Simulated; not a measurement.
Pulling apart hcp Ru on a (11-20) plane

A periodic column of 18 atoms of hcp Ru on a (11-20) plane, 12.2 Å high with a cross-section of 20.24 Å², is opened rigidly by δ between two planes (Ru and Ru) that lie 1.36 Å apart in the crystal; no atom relaxes. E is the energy per area over the closed crystal. It reaches 6.86 J/m² at δ = 3.5 Å and 6.951 J/m² at 7 Å, which is taken as W, the work of separation into unrelaxed faces. Rose's binding relation, made for metals, has E = W·[1 - (1 + t)·exp(-t)] with t = δ/λ, so each row gives a t, and t should be a line through zero in δ. At large t a small error in W moves t much: 1 % in W is about 0.05 at t = 3. Computed with PBE (plane waves to 420 eV, PAW). All rows share a 10×9×4 k mesh and Fermi-Dirac smearing of 0.1 eV (energies taken to zero smearing), without spin polarisation or spin-orbit coupling.

```csv
δ (Å),t,E (J/m²)
0.30,0.50,0.623
0.45,0.74,1.192
0.60,0.99,1.813
0.80,1.32,2.648
1.00,1.66,3.434
1.70,?,?
```

The 5 complete rows are fitted with a straight line, t against δ. With u = δ - 0.63, the rows have u = -0.33000, -0.18000, -0.03000, 0.17000, 0.37000. Means: u 0, t 1.042. About the means, the sum of products is 0.51070 and the sum of squares of u is 0.30800; the slope is their ratio. Least squares gives t = 1.042 + 1.658·u. Residuals (row less fit): 0.005, -0.004, -0.002, -0.004, 0.005; standard error 0.005 (degrees of freedom: 3). The slope gives λ = 0.60 Å, and the line's value at δ = 0 is 0.00, where the relation has zero. The relation's largest opening stress is W/(e·λ) = 6.951/(2.718 × 0.60) × 10 = 43 GPa; the steepest step between computed openings has 42 GPa.

Problem. What does the fit predict for t at δ = 1.70, and how far is the calculated value from it?

Solution. u = 1.07000, so t = 1.042 + 1.658 × 1.07000 = 2.816. The calculation gives 2.89, 0.074 above the prediction (3.1 % of the range of t in the table). The row lies outside the fitted rows, so this is an extrapolation.

 Openings of 0.15, 1.3, 2.2 and 2.8 Å were run too and aren't shown. Only series are tabulated where E rises all the way to W of 0.6 J/m² or more and the shown t lie near a line through zero, so the table doesn't show how often the relation holds.

In energy, the predicted t means E = 6.951 × [1 - (1 + 2.82)·exp(-2.82)] = 5.37 J/m², against 5.45 J/m² from the run.

Each row is one calculation, so residuals can be the form's limits or numerical noise.
